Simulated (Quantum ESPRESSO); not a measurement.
Worked example: self-consistent single point of Rb₂MgCl₄ (I4/mmm, 7 atoms in the cell) in Quantum ESPRESSO.

Computed with PBEsol, PseudoDojo fully relativistic norm-conserving (PBESOL) pseudopotentials (plane waves; Quantum ESPRESSO). Spin–orbit coupling is off: the input sets neither `noncolin` nor `lspinorb`, so the code averages these potentials to scalar-relativistic ones.

```yaml
crystal:
  lattice:
    - [-2.49490, 2.49490, 8.10520]
    - [2.49490, -2.49490, 8.10520]
    - [2.49490, 2.49490, -8.10520]
  atoms:
    - { symbol: Rb, position: [0.35698, 0.35698, 0.00000] }
    - { symbol: Rb, position: [0.64302, 0.64302, 0.00000] }
    - { symbol: Mg, position: [0.00000, 0.00000, 0.00000] }
    - { symbol: Cl, position: [0.15486, 0.15486, 0.00000] }
    - { symbol: Cl, position: [0.84514, 0.84514, 0.00000] }
    - { symbol: Cl, position: [0.50000, 0.00000, 0.50000] }
    - { symbol: Cl, position: [0.00000, 0.50000, 0.50000] }
```

Reference input (self-consistent single point, DFT, PBEsol, plane waves, GBRV 1.5 ultrasoft (PBESOL) pseudopotentials): ecutwfc = 40 Ry; ecutrho = 200 Ry; occupations = fixed; K_POINTS = automatic 5 5 5 0 0 0; nbnd = 30; conv_thr = 1e-11 Ry; mixing_beta = 0.5. This run's input differs from it in these lines:

```diff
@@ -12,4 +12,3 @@
   ntyp = 3
-  ecutwfc = 40
-  ecutrho = 200
+  ecutwfc = 85
   occupations = 'fixed'
@@ -22,5 +21,5 @@
 ATOMIC_SPECIES
-Rb    85.4678  rb_pbesol_v1.uspp.F.UPF
-Mg    24.3050  mg_pbesol_v1.4.uspp.F.UPF
-Cl    35.4500  cl_pbesol_v1.4.uspp.F.UPF
+Rb    85.4678  Rb.upf
+Mg    24.3050  Mg.upf
+Cl    35.4500  Cl.upf
 CELL_PARAMETERS {angstrom}
```

Log, with long lists cut:

```
     Self-consistent Calculation

     iteration #  1     ecut=    85.00 Ry     beta= 0.50

     Threshold (ethr) on eigenvalues was too large:
     Diagonalizing with lowered threshold

     total energy              =    -358.59808991 Ry
     estimated scf accuracy    <       0.19675465 Ry

     iteration #  2     ecut=    85.00 Ry     beta= 0.50

     total energy              =    -358.64176031 Ry
     estimated scf accuracy    <       0.01050766 Ry

     iteration #  3     ecut=    85.00 Ry     beta= 0.50

     total energy              =    -358.64328295 Ry
     estimated scf accuracy    <       0.00224150 Ry

   [... 8 blocks of this kind left out ...]

     iteration # 12     ecut=    85.00 Ry     beta= 0.50

     total energy              =    -358.64361896 Ry
     estimated scf accuracy    <          1.5E-11 Ry

     iteration # 13     ecut=    85.00 Ry     beta= 0.50
     End of self-consistent calculation

     highest occupied, lowest unoccupied level (ev):     1.8525    6.6462

!    total energy              =    -358.64361896 Ry
     estimated scf accuracy    <          1.8E-12 Ry

     convergence has been achieved in  13 iterations

     Forces acting on atoms (cartesian axes, Ry/au):

     atom    1 type  1   force =    -0.00000000    0.00000000    0.00117819
     atom    2 type  1   force =     0.00000000    0.00000000   -0.00117819
     atom    3 type  2   force =     0.00000000    0.00000000    0.00000000
     atom    4 type  3   force =     0.00000000    0.00000000   -0.00169887
     atom    5 type  3   force =     0.00000000    0.00000000    0.00169887
     atom    6 type  3   force =    -0.00000000   -0.00000000    0.00000000
     atom    7 type  3   force =     0.00000000    0.00000000    0.00000000

     Total force =     0.002924     Total SCF correction =     0.000002

          total   stress  (Ry/bohr**3)                   (kbar)     P=       -4.70
  -0.00002678  -0.00000000  -0.00000000           -3.94       -0.00       -0.00
  -0.00000000  -0.00002678  -0.00000000           -0.00       -3.94       -0.00
  -0.00000000  -0.00000000  -0.00004227           -0.00       -0.00       -6.22

   JOB DONE.
```

The run converged in 13 iterations. Against the reference run the pressure hardly changes (-0.51 to -0.47 GPa), the largest force goes from 0.048 to 0.044 eV/Å and the gap on the mesh moves little (4.797 to 4.794 eV).

The starting cell comes from a database of computed structures (which also holds hypothetical and non-ambient phases and stackings), without a prior relaxation at this level.

Cost on one core of a shared machine: roughly 9 min.
